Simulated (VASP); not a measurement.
CaB6: energy against volume

CaB6 (cab6, Pm-3m, 10.037 Å³/atom and stress up to 0.22 GPa in the relaxed cell, cube axes along x, y and z) under an equal strain ε along all three axes. PBEsol in VASP (plane waves, PAW), 600 eV, 8×8×8 Γ-centred mesh, Gaussian smearing 0.05 eV; ions are relaxed within the symmetry of each strained cell, but were left in place in the unstrained one (10.0374 Å³/atom).

Here V stands for volume and E for E less E0.

```
volume (Å³/atom)  E less E0 (meV/atom)  pressure (GPa)
----------------  --------------------  --------------
9.1608                               ?               ?
9.4471                           19.67           10.69
9.5924                           11.20            7.88
9.7392                            5.15            5.23
9.8875                            1.40            2.73
10.0374                           0.00            0.22
10.1887                           0.51           -1.88
10.3415                           3.24           -4.00
10.4958                           7.99           -5.99
10.6517                          14.67           -7.87
```

Fit E of the 9 rows that show it with the third-order Birch-Murnaghan form, a cubic in V^(-2/3). With u = V^(-2/3) - 0.215, the rows have u = 0.008770, 0.006504, 0.004273, 0.002075, -0.000092, -0.002225, -0.004326, -0.006396, -0.008436. Least squares gives E = -0.074 + 240.37·u + 232377·u² - 372397·u³. Residuals (row less fit): 0.014, -0.017, -0.017, -0.022, 0.094, -0.036, -0.025, -0.002, 0.011; standard error 0.049 (degrees of freedom: 5). The largest residual, 0.094, is that of the unstrained cell, whose ions sit slightly off the trend of the relaxed rows, so its energy is a little too high. Its minimum lies at u = -0.000517, so V0 = (0.214483)^(-3/2) = 10.07. There d²E/du² = 465900 and d³E/du³ = -2234000, so B0 = (4/9) × 10.07^(-7/3) × 465900 × 0.160218 = 152 GPa (the last factor turns the table's units into GPa), and B0' = 4 + (2/3) × 0.214483 × (-2234000)/465900 = 3.3. B0' rests on the cubic coefficient alone and has a standard error of 0.2 from these residuals.

Question: What does the fit predict for E at V = 9.1608, and how far is the calculated value from it?

Answer: u = 0.013408, so E = -0.074 + 240.37 × 0.013408 + 232377 × 0.013408² - 372397 × 0.013408³ = 44.027 meV/atom. The calculation gives 44.29 meV/atom, 0.263 meV/atom above the prediction (0.6 % of the calculated value). The row lies outside the fitted rows, so this is an extrapolation. From the scatter of the fitted rows alone, a prediction at this place has a standard error of 0.237 meV/atom, so the miss is 1.1 times that.

On this k-mesh, this level leaves no gap over 0.05 eV at strain -1.50, -1.00, -0.50, 0.00 %. Other structures, which can take over under pressure, weren't tried. The same form fitted to the pressure column gives B0' = 3.6; series where the two differ by over 0.4 aren't shown. Rows are converged runs of the series near zero and its far end; series whose fitted rows scatter by over a few per cent of the range, as at a crossing or softening among them, aren't shown in this form.
